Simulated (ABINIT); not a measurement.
# ABINIT run on CaMg2Bi2 (P-3m1, 5 atoms in the cell): self-consistent single point

Computed with PBEsol, PAW (JTH v2.0 PBE PAW, files made for PBE) (plane waves; ABINIT 10.0.3).

Input as run:

```
# Ca(MgBi)2, JTH v2.0 PBE PAW
pp_dirpath "./"
pseudos "Ca.GGA_PBE-JTH.xml, Mg.GGA_PBE-JTH.xml, Bi.GGA_PBE-JTH.xml"
acell 4.7563789746 4.7563789746 7.7208810000 Angstrom
rprim
         1.0000000000   -0.0000000513    0.0000000000
        -0.4999999556    0.8660254294    0.0000000000
         0.0000000000    0.0000000000    1.0000000000
natom 5
ntypat 3
znucl 20 12 83
typat 1 2 2 3 3
xcart
         0.0000000000    0.0000000000    0.0000000000
         4.4941269366    2.5946850891    5.4325711166
         0.0000002663    5.1893706395    9.1577794142
         0.0000002663    5.1893706395    3.5282385654
         4.4941269366    2.5946850891   11.0621119655
ecut 20 Ha
pawecutdg 40 Ha
ixc -116133
occopt 7
tsmear 0.05 eV
nband 39
kptopt 1
ngkpt 6 6 3
nshiftk 1
shiftk 0 0 0
nstep 80
tolvrs 1.0e-10
prtwf 0
prtden 0
enunit 1
```

Output (repeated stretches shortened):

```
 Symmetries : space group P-3 m 1 (#164); Bravais hP (primitive hexag.)

 -outvars: echo values of preprocessed input variables --------
            acell      8.9882536462E+00  8.9882536462E+00  1.4590350595E+01 Bohr
             ecut      2.00000000E+01 Hartree
           enunit           1
              ixc     -116133
         kptrlatt        6    0    0      0    6    0      0    0    3
          kptrlen      4.37710518E+01
            natom           5
            nband          39
            ngfft          40      40      60
          ngfftdg          54      54      90
             nkpt          17
            nstep          80
             nsym          12
           ntypat           3
           occopt           7
        pawecutdg      4.00000000E+01 Hartree
            rprim      1.0000000000E+00 -5.1300000000E-08  0.0000000000E+00
                      -4.9999995560E-01  8.6602542940E-01  0.0000000000E+00
                       0.0000000000E+00  0.0000000000E+00  1.0000000000E+00
          spgroup         164
           tolvrs      1.00000000E-10
           tsmear      1.83746627E-03 Hartree
            typat      1  2  2  3  3
           useylm           1
             xred      0.0000000000E+00  0.0000000000E+00  0.0000000000E+00
                       6.6666666667E-01  3.3333333333E-01  3.7234000056E-01
                       3.3333333333E-01  6.6666666667E-01  6.2765999944E-01
                       3.3333333333E-01  6.6666666667E-01  2.4182000113E-01
                       6.6666666667E-01  3.3333333333E-01  7.5817999887E-01
            znucl       20.00000   12.00000   83.00000

== DATASET  1 ==================================================================

 Real(R)+Recip(G) space primitive vectors, cartesian coordinates (Bohr,Bohr^-1):
 R(1)=  8.9882536 -0.0000005  0.0000000  G(1)=  0.1112563  0.0642339  0.0000000
 R(2)= -4.4941264  7.7840562  0.0000000  G(2)=  0.0000000  0.1284677  0.0000000
 R(3)=  0.0000000  0.0000000 14.5903506  G(3)=  0.0000000  0.0000000  0.0685384
 Unit cell volume ucvol=  1.0208149E+03 bohr^3
 Angles (23,13,12)=  9.00000000E+01  9.00000000E+01  1.20000000E+02 degrees

 Coarse grid specifications (used for wave-functions):

 getcut: wavevector=  0.0000  0.0000  0.0000  ngfft=  40  40  60
         ecut(hartree)=     20.000   => boxcut(ratio)=   2.04270

 Fine grid specifications (used for densities):

 getcut: wavevector=  0.0000  0.0000  0.0000  ngfft=  54  54  90
         ecut(hartree)=     40.000   => boxcut(ratio)=   2.11068

   5.72119181E+03                                ecore*ucvol(ha*bohr**3)

_setup2: Arith. and geom. avg. npw (full set) are    4360.824    4360.807

--- !BeginCycle
solver: {iscf: 17, nstep: 80, nline: 4, wfoptalg: 10, }
tolerances: {tolvrs: 1.00E-10, }
...

     iter   Etot(hartree)      deltaE(h)  residm     nres2
 ETOT  1  -304.26560079396    -3.043E+02 3.869E+00 8.992E+00
 ETOT  2  -308.38335227436    -4.118E+00 1.210E-01 7.888E+00
 ETOT  3  -308.36817140080     1.518E-02 2.673E-02 2.579E+00
 ETOT  4  -308.35780746973     1.036E-02 2.642E-02 6.546E-02
 ETOT  5  -308.35778160800     2.586E-05 4.843E-03 1.769E-02
 ETOT  6  -308.35783071419    -4.911E-05 4.324E-03 4.703E-03
   [... 5 lines left out ...]
 ETOT 12  -308.35784537206    -1.174E-09 5.159E-04 5.875E-08
 ETOT 13  -308.35784537252    -4.681E-10 4.874E-04 5.948E-09
 ETOT 14  -308.35784537256    -3.189E-11 3.146E-04 5.403E-10
 ETOT 15  -308.35784537257    -1.751E-11 4.297E-04 1.404E-10
 ETOT 16  -308.35784537258    -3.297E-12 2.623E-04 3.405E-11

 At SCF step   16       nres2   =  3.40E-11 < tolvrs=  1.00E-10 =>converged.

 Cartesian components of stress tensor (hartree/bohr^3)
  sigma(1 1)=  3.34305575E-05  sigma(3 2)=  0.00000000E+00
  sigma(2 2)=  3.34305579E-05  sigma(3 1)=  0.00000000E+00
  sigma(3 3)=  3.92866956E-05  sigma(2 1)=  1.72870402E-13

 ----iterations are completed or convergence reached----

 reduced coordinates (array xred) for    5 atoms
       0.000000000000      0.000000000000      0.000000000000
       0.666666666667      0.333333333333      0.372340000556
       0.333333333333      0.666666666667      0.627659999444
       0.333333333333      0.666666666667      0.241820001128
       0.666666666667      0.333333333333      0.758179998872
 cartesian forces (eV/Angstrom) at end:
    1      0.00000000000000    -0.00000000000000    -0.00000000000000
    2     -0.00000000000000     0.00000000000000    -0.02416842431246
    3      0.00000000000000    -0.00000000000000     0.02416842431246
    4      0.00000000000000    -0.00000000000000    -0.11473339685358
    5      0.00000000000000     0.00000000000000     0.11473339685358
 frms,max,avg= 4.2814118E-02 1.1473340E-01   0.000E+00  0.000E+00  0.000E+00 e/A
 length scales=  8.988253646209  8.988253646209 14.590350594600 bohr
              =  4.756378974600  4.756378974600  7.720881000000 angstroms
 Fermi (or HOMO) energy (eV) =   5.20267   Average Vxc (eV)=  -8.51505
 Eigenvalues (   eV  ) for nkpt=  17  k points:
 kpt#   1, nband= 39, wtk=  0.00926, kpt=  0.0000  0.0000  0.0000 (reduced coord)
 -70.93862  -70.93801  -37.88246  -37.88246  -37.87973  -37.87877  -37.87877  -37.87603
 -36.47179  -17.56740  -17.56740  -17.56398  -16.93412  -16.93412  -16.91954  -16.91523
 -16.90674  -16.90674  -16.90072  -16.90072  -16.89597  -16.89597   -6.08808   -5.41824
   0.71308    3.82849    3.82849    4.90994    4.90994    4.98212    5.42345    5.88447
   7.11834    7.34293    7.34293    7.86955    7.86955    8.64547    8.64547
 prteigrs : prtvol=0 or 1, do not print more k-points.

--- !EnergyTerms
comment             : Components of total free energy in Hartree
kinetic             :  2.67956039894214E+01
hartree             :  8.49375957395581E+01
xc                  : -1.20337280019206E+01
Ewald energy        : -1.74295794061101E+02
psp_core            :  5.60453401404341E+00
local_psp           : -2.63650399683843E+02
spherical_terms     :  2.42843373559402E+01
internal            : -3.08357850647902E+02
'-kT*entropy'       : -6.67453873229701E-14
total_energy        : -3.08357850647902E+02
total_energy_eV     : -8.39084384022460E+03
...

-Cartesian components of stress tensor (GPa)         [Pressure= -1.0410E+00 GPa]
- sigma(1 1)=  9.83560794E-01  sigma(3 2)=  0.00000000E+00
- sigma(2 2)=  9.83560806E-01  sigma(3 1)=  0.00000000E+00
- sigma(3 3)=  1.15585430E+00  sigma(2 1)=  5.08602197E-09

 Calculation completed.
```

The run converged in 16 iterations.

The starting cell comes from a database of computed structures (which also holds hypothetical and non-ambient phases and stackings), without a prior relaxation at this level. Its lattice was rescaled by a random factor within 2.5 % of one. The potentials were made for another functional than the one used.

These are the values that this program gave, and no reference: the one-centre exchange-correlation terms come from a truncated expansion.

Cost on one core of a shared machine: roughly 2 min.
